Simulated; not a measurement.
Take BaAg2GeS4 (space group I-42m, No. 121; a = 6.846 Å, c = 8.279 Å) as the base. Axes: x, y, z lie along a, b, c of the conventional cell.

The values are results of Kohn–Sham DFT with the PBE functional, run with PAW and 420 eV plane waves, no SOC, not measurements.

Modification: tensor shear ε_xz = +1.60 % (engineering shear γ = 0.0320); the atoms relax in the strained cell.

Predict the stress tensor and what it implies for the stiffness.

Stress of the strained cell less that of the base (GPa, compression positive):
```
   0.01    0.00   -0.57
   0.00   -0.02    0.00
  -0.57    0.00    0.00
```

Then −Δσ/γ with γ = 2ε = 0.0320 gives secant stiffness values (nonlinear terms included at this strain): C55 ≈ 18 GPa.

Whether these cells are dynamically stable was not tested.
